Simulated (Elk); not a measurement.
## Several settings converged on Sc (P-3m1, 2 atoms in the cell)

```
CELL_PARAMETERS angstrom
      1.65996    -2.87514     0.00000
      1.65996     2.87514     0.00000
      0.00000     0.00000     5.28581
ATOMIC_POSITIONS crystal
  Sc 0.33333 0.66667 0.25946
  Sc 0.66667 0.33333 0.75000
```

Base method: PBE, all-electron FP-LAPW, Elk's shipped species files, APW+lo basis with extra local orbitals run with Elk.

Base settings: xctype = 20; rgkmax = 7.5; swidth = 0.00367493 Ha; ngridk = 4 4 2; gmaxvr = 16 1/bohr; nxlo = 2; lorbcnd = true; lmaxi = 3; maxscl = 100.

**The density cutoff**

The second cell is the first with its lattice scaled by 0.98.

The mesh stays at the base's, so the ladder's end is converged at best in this setting alone.

Only quantities that move along the ladder and can be compared are tabulated.

| gmaxvr | free energy less the last step's (meV/atom) | energy of the compressed cell less the first (meV/atom) |
|---|---|---|
| 6.2 1/bohr | -3.18 | 10.29 |
| 7 1/bohr | -1.88 | 10.68 |
| 7.7 1/bohr | -0.03 | 10.62 |
| 8.8 1/bohr | -0.22 | 10.50 |
| 9.9 1/bohr | -0.22 | 10.54 |
| 10.8 1/bohr | -0.23 | 10.54 |
| 12.5 1/bohr | -0.11 | 10.56 |
| 16 1/bohr | 0.00 | 10.57 |

Coarsest gmaxvr that holds the energy of the compressed cell less the first within 0.2 meV/atom of the last step, with all finer ones: 7 1/bohr; the step before is off by 0.28 meV/atom.

Coarsest gmaxvr that holds the free energy within 1 meV/atom of the last step, with all finer ones: 7.7 1/bohr; the step before is off by 1.9 meV/atom.

The energy difference between the two cells stays within 1 meV/atom of the last step's from 6.2 1/bohr on, the total only from 7.7 1/bohr on: much of the error is common to both cells and cancels.

**The setting lmaxo**

The mesh stays at the base's, so the ladder's end is converged at best in this setting alone.

Only quantities that move along the ladder and can be compared are tabulated.

These are the values that this program gave, and no reference: the integrated charge misses the electron count noticeably.

```tsv
lmaxo	free energy less the last step's (meV/atom)
3	2.11
4	-0.06
5	-0.80
7	-0.04
8	0.00
```

Coarsest lmaxo that holds the free energy within 0.5 meV/atom of the last step, with all finer ones: 7; the step before is off by 0.80 meV/atom.

On the base run: the starting cell has typed, rounded lattice constants, without a prior relaxation at this level. Its lattice was rescaled by up to half a per cent. One atom was moved a little off its site on purpose. Values depend on the basis (sphere radii, cutoffs, local orbitals), which need not be converged. Without a gap this mesh is coarse (it stands for a supercell whose shortest vector is 11 Å).

Left out of this page: 2 runs of the series outside the window shown, repeating another row's setting, or not comparable.
